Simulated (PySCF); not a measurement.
System: antifluorite Li₂Se. Method: PBE (GTH pseudopotentials, Gaussian basis; PySCF).

Cell (relaxed at this level):

```yaml
crystal:
  lattice:
    - [0.00000, 3.00539, 3.00539]
    - [3.00539, 0.00000, 3.00539]
    - [3.00539, 3.00539, 0.00000]
  atoms:
    - { symbol: Li, position: [0.25000, 0.25000, 0.25000] }
    - { symbol: Li, position: [0.75000, 0.75000, 0.75000] }
    - { symbol: Se, position: [0.00000, 0.00000, 0.00000] }
```

Problem. Predict the bulk modulus, cohesive energy and pressure derivative B′ of the bulk modulus.

Solution. 
- bulk modulus: 33.7 GPa ± 1
- cohesive energy: 3.18 eV/atom ± 0.04
- pressure derivative B′ of the bulk modulus: 4.0

A ± is a rough bar: the spread of an extrapolation, a floor set from checks against published values, or a statistical error.

The computed numbers hold no vibrational or temperature effects.

Computing time: very roughly 7 core-hours.
